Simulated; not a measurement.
# A computed series for HfO2: response to strain

The parent structure is HfO$_{2}$ in the fluorite structure (space group Fm-3m, No. 225; a = 5.098 Å). Axes: x, y, z lie along the cube axes.

Strains are applied to the cell and any free atomic positions relax; under biaxial strain the out-of-plane vector relaxes too.

The values are results of PBE/PAW, no spin-orbit coupling, earlier PAW set, not measurements.

Notes on the quantities. pressure: mean of the normal stresses, compression positive.

```tsv
change	pressure	gap character	space group
base	0.00 GPa	direct at X	Fm-3m (No. 225)
biaxial strain −0.55 %, plane normal [001], relaxed out of plane	2.27 GPa	direct at X	I4/mmm (No. 139)
isotropic strain −1.98 %	16.75 GPa	direct at X	Fm-3m (No. 225)
isotropic strain −1.37 %	?	direct at X	Fm-3m (No. 225)
isotropic strain −0.69 %	5.34 GPa	direct at X	Fm-3m (No. 225)
isotropic strain +0.81 %	?	direct at X	Fm-3m (No. 225)
isotropic strain +5.35 %	-27.63 GPa	direct at X	Fm-3m (No. 225)
uniaxial strain ε_xx = −4.68 %	13.15 GPa	indirect, M → Γ	I4/mmm (No. 139)
tensor shear ε_xz = +3.77 %	0.78 GPa	direct at X	Immm (No. 71)
tensor shear ε_xz = −0.71 %	0.03 GPa	direct at X	Immm (No. 71)
```

What belongs in the blanks?


- isotropic strain −1.37 %, pressure: 11.11 GPa
- isotropic strain +0.81 %, pressure: -5.65 GPa

With Hf present, leaving out spin-orbit coupling can change the band edges. Whether these cells are dynamically stable was not tested. This is not the structure that HfO2 has at room temperature and ambient pressure. k-point labels follow each cell's own Brillouin zone.
